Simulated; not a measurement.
Data:

```
GaN
1.0
    0.00000     2.27425     2.21739
    2.27425     0.00000     2.21739
    2.27425     2.27425     0.00000
Ga N
1 1
Direct
  0.00000   0.00000   0.00000
  0.25000   0.25000   0.25000
```

No spin polarisation.

Calculations: PBE (plane waves to 420 eV, PAW, no spin-orbit coupling). Γ-centred 12×12×12 mesh, Fermi–Dirac width 0.05 eV.

Predict the pressure and hole mass.

The pressure (mean of the normal stresses, compression positive) comes out as 4.57 GPa and the hole mass is 0.15 mₑ along z, 0.88 mₑ across (at Γ).

The levels and masses belong to the bands next to the band gap. The cells carry an imposed strain or load. Masses are band curvatures over ±0.01 Å⁻¹ around the edge. Stability against distortions was not tested. The cell was made from GaN in the zinc blende structure (space group F-43m, No. 216) by this change: uniaxial strain ε_zz = −2.50 %. This is not the structure that GaN has at room temperature and ambient pressure.

The program is an electronic-structure code.
